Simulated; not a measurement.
Here is the system:

```yaml
crystal:
  lattice:
    - [1.67082, 0.96465, 8.66390]
    - [-1.67082, 0.96465, 8.66390]
    - [0.00000, -1.92930, 8.66390]
  atoms:
    - { symbol: In, position: [0.99697, 0.99697, 0.99697] }
    - { symbol: Ga, position: [0.21291, 0.21291, 0.21291] }
    - { symbol: Zn, position: [0.78120, 0.78120, 0.78120] }
    - { symbol: O, position: [0.13638, 0.13638, 0.13638] }
    - { symbol: O, position: [0.87897, 0.87897, 0.87897] }
    - { symbol: O, position: [0.28875, 0.28875, 0.28875] }
    - { symbol: O, position: [0.70481, 0.70481, 0.70481] }
```

No spin polarisation.

All numbers come from an electronic-structure code, PBE, PAW, cutoff 420 eV, no spin-orbit coupling. Settings: 11×11×11 k-points, 0.05 eV Fermi–Dirac smearing.

Q: Predict the electron mass, band gap, gap character and valence-band top at Γ.

A: Electron mass: 0.18 mₑ along c, 0.19 mₑ across (at Γ)
Band gap: 1.16 eV
Gap character: direct at Γ
Valence-band top at Γ (three highest levels, from the VBM): 0.00, 0.00, -0.51 eV

Load acts through the strain it causes; cell and atoms are relaxed under it. Effective masses come from finite differences of ±0.01 Å⁻¹. Whether these cells are dynamically stable was not tested. The cell was made from an ordered model of ZnInGaO₄ (space group R3m, No. 160) by this change: pressure 2.1 GPa. The model puts Ga and Zn in separate layers, while in the real crystal they share the same sites at random.
